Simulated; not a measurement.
This concerns the formation energy of BaO (rock salt, Fm-3m) from the elements. Reaction: Ba (bcc) + 1/2 O2 (gas) → BaO (rock salt). The sign is products less reactants. The value is per atom of the solid.

BaO (rock salt, Fm-3m), 2 atoms in the cell. Conventional cell: a = b = c = 5.5735 Å, α = β = γ = 90.00°.

Method: PAW, neutral cells at 0 K with nuclei at rest, on structures from PBE. The program runs with its default PAW set. Other levels take these structures. HSE06 runs on coarser k-point meshes, mended by the PBE difference between the two meshes. Some cells are metallic or hold partly filled levels, where a hybrid on a coarse mesh is less sure. The lattices are those relaxed with PBE, so at other levels the solids can be strained, which adds to the spread. A dispersion term (D3(BJ), or D4 for r2SCAN) was computed beside these levels and is taken off wherever the name lacks it. The runs are scalar-relativistic, without spin-orbit coupling.

Measured enthalpy at 298 K, from tabulated formation enthalpies: -2.84 eV/atom (as tabulated in Friedrich and co-workers, 2018, arXiv:1811.08952). It holds thermal and zero-point parts that the computed values lack, which would shift all levels alike, taken here as about 0.04 eV/atom at most.

Problem. How far does each level (PBE, LDA, PBEsol, RPBE, r2SCAN, HSE06) fall from the measured value, and which comes closest?

Solution. 
| Method | computed (eV/atom) | computed less measured |
|---|---|---|
| LDA | -2.83 | 0.01 |
| r2SCAN | -2.76 | 0.08 |
| PBEsol | -2.59 | 0.25 |
| HSE06 | -2.56 | 0.28 |
| PBE | -2.52 | 0.32 |
| RPBE | -2.36 | 0.48 |

LDA comes closest here; RPBE misses by 0.48 eV/atom.
